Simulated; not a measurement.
Step 1 of the relaxation of Ru vacancy + Al on the Ru site in hcp Ru, charge 0: positions (Å) and forces (eV/Å). The numbers are results of PBE, PAW (plane waves to 420 eV), not measurements. 4×4×4 shifted k-points, no spin polarisation. The relaxation began from host sites. No random moves were made, so the site's symmetry is held.

```
47
Lattice="8.1642 0.0000 0.0000 0.0000 9.4272 0.0000 0.0000 0.0000 8.5861" Properties=species:S:1:pos:R:3:forces:R:3 pbc="T T T"
Al     0.0000     3.1429     3.2198    0.0000   -0.2639   -0.4045
Ru     1.3607     0.7861     3.2198   -0.1980   -0.0428   -0.0114
Ru     1.3607     3.9275     1.0733   -0.1862   -0.1421   -0.4039
Ru     0.0000     1.5707     5.3663    0.0000    0.0519    0.5852
Ru     0.0000     3.1429     7.5128    0.0000   -0.4773   -0.2093
Ru     1.3607     0.7861     7.5128   -0.4543    0.1840    0.0429
Ru     1.3607     3.9275     5.3663   -0.1804    0.0091    0.4694
Ru     0.0000     6.2843     1.0733    0.0000   -0.0989   -0.0873
Ru     0.0000     7.8565     3.2198    0.0000    0.2048    0.0177
Ru     1.3607     5.4997     3.2198    0.0015    0.3929    0.0475
Ru     1.3607     8.6411     1.0733   -0.0751    0.0837   -0.0640
Ru     0.0000     6.2843     5.3663    0.0000   -0.1460    0.0804
Ru     0.0000     7.8565     7.5128    0.0000    0.2143   -0.0201
Ru     1.3607     5.4997     7.5128   -0.0012    0.0388   -0.0124
Ru     1.3607     8.6411     5.3663    0.0354    0.1312   -0.0104
Ru     2.7214     1.5707     1.0733    0.2888   -0.0603   -0.1330
Ru     2.7214     3.1429     3.2198    0.4618   -0.1726   -0.0035
Ru     4.0821     0.7861     3.2198    0.0000   -0.0563    0.0111
Ru     4.0821     3.9275     1.0733    0.0000   -0.0167    0.0184
Ru     2.7214     1.5707     5.3663   -0.1485   -0.0211   -0.0416
Ru     2.7214     3.1429     7.5128   -0.1586   -0.0747    0.1499
Ru     4.0821     0.7861     7.5128    0.0000    0.0793   -0.0398
Ru     4.0821     3.9275     5.3663    0.0000   -0.1086    0.0005
Ru     2.7214     6.2843     1.0733   -0.3690    0.0616    0.0288
Ru     2.7214     7.8565     3.2198   -0.2706   -0.0666   -0.0494
Ru     4.0821     5.4997     3.2198    0.0000   -0.0437    0.0768
Ru     4.0821     8.6411     1.0733    0.0000    0.0671   -0.0421
Ru     2.7214     6.2843     5.3663    0.0012    0.0309    0.0059
Ru     2.7214     7.8565     7.5128    0.0279   -0.0648    0.0062
Ru     4.0821     5.4997     7.5128    0.0000   -0.0298   -0.1040
Ru     4.0821     8.6411     5.3663    0.0000    0.0496    0.0748
Ru     5.4428     1.5707     1.0733   -0.2888   -0.0603   -0.1330
Ru     5.4428     3.1429     3.2198   -0.4618   -0.1726   -0.0035
Ru     6.8035     0.7861     3.2198    0.1980   -0.0428   -0.0114
Ru     6.8035     3.9275     1.0733    0.1862   -0.1421   -0.4039
Ru     5.4428     1.5707     5.3663    0.1485   -0.0211   -0.0416
Ru     5.4428     3.1429     7.5128    0.1586   -0.0747    0.1499
Ru     6.8035     0.7861     7.5128    0.4543    0.1840    0.0429
Ru     6.8035     3.9275     5.3663    0.1804    0.0091    0.4694
Ru     5.4428     6.2843     1.0733    0.3690    0.0616    0.0288
Ru     5.4428     7.8565     3.2198    0.2706   -0.0666   -0.0494
Ru     6.8035     5.4997     3.2198   -0.0015    0.3929    0.0475
Ru     6.8035     8.6411     1.0733    0.0751    0.0837   -0.0640
Ru     5.4428     6.2843     5.3663   -0.0012    0.0309    0.0059
Ru     5.4428     7.8565     7.5128   -0.0279   -0.0648    0.0062
Ru     6.8035     5.4997     7.5128    0.0012    0.0388   -0.0124
Ru     6.8035     8.6411     5.3663   -0.0354    0.1312   -0.0104
```

The cell's energy here lies 0.14 eV above the relaxed end, reached after 4 steps.
